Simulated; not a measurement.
Energy from pressure between two volumes: ZrB2 (P6mm, 3 atoms in the cell)

```
ZrB2
1.0
    1.59292    -2.75903     0.00000
    1.59292     2.75903     0.00000
    0.00000     0.00000     3.54765
Zr B
1 2
Direct
  0.00000   0.00000   0.01409
  0.33333   0.66667   0.50000
  0.66667   0.33333   0.50000
```

Computed with PBE (plane waves, PAW).

Settings: basis.ecutwfc = 1010 eV; kpoints.mp_grid.grid = 12 12 9; hamiltonian.xc = pbe; hamiltonian.pseudopotentials = {kind: paw} (the program's default PAW files); scf.occupations.method = fermi_dirac; scf.occupations.width = 0.1 eV. This cutoff ends a ladder whose last two steps agree within 1 meV/atom.

The second cell is the first with its lattice scaled by 0.98, at the same fractional positions.

The starting cell has typed, rounded lattice constants, without a prior relaxation at this level. Its lattice was rescaled by up to half a per cent. One atom was moved a little off its site on purpose. The program's pressure includes its estimate of the finite-basis (Pulay) stress.

| cell | volume (Å³/atom) | pressure (GPa) | F less the first cell's (meV/atom) |
|---|---|---|---|
| first | 10.3944 | -2.32 | 0.00 |
| second | 9.7832 | 13.36 | ? |

Q: Estimate the energy of the second cell from the pressures, and the bulk modulus between the two volumes.

A: With P = −dF/dV, the trapezoid gives ΔF ≈ −(P₁ + P₂)/2 · ΔV = −(5.520 GPa) · (-0.6112 Å³) = 21.06 meV/atom (1 eV/Å³ = 160.22 GPa). The modulus at fixed fractional positions is B = −ΔP/Δln V = 259 GPa, a mean over the interval. P(V) is curved, so the trapezoid lies high by about |ΔV|³·B·(1 + B′)/(12·V̄²) = 1.51 meV/atom for an assumed B′ = 4, which leaves 19.55 meV/atom. The runs gave 19.59 meV/atom, a miss of 0.04 meV/atom. Cases were kept where this miss is small, so the page shows the method and is no test of it.

Left out of this page: 15 runs of the series outside the window shown, repeating another row's setting, or not comparable.

Keys are those of the program.
